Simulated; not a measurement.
Take Au in the fcc (Cu type) structure (space group Fm-3m, No. 225; a = 4.158 Å; relaxed with 0.1 eV smearing) as the base. Axes: x, y, z lie along the cube axes.

Level of theory: PBE, no spin-orbit coupling.

Strains are applied to the cell and any free atomic positions relax.

One change was made to it. Results:

| quantity | base | after |
|---|---|---|
| energy relative to the base (free energy F) | 0 meV/atom | +1.5 meV/atom |
| shortest interatomic distance | 2.940 Å | 2.890 Å |

Which change produced these results?
A) tensor shear ε_xy = +1.71 %
B) tensor shear ε_xy = +1.43 %
C) tensor shear ε_xy = +2.00 %
D) tensor shear ε_xy = +0.57 %

A, tensor shear ε_xy = +1.71 %. For comparison, the shortest interatomic distance in the other runs: tensor shear ε_xy = +1.43 % gives 2.898 Å; tensor shear ε_xy = +0.57 % gives 2.923 Å; tensor shear ε_xy = +2.00 % gives 2.881 Å.

Stability against distortions was not tested.
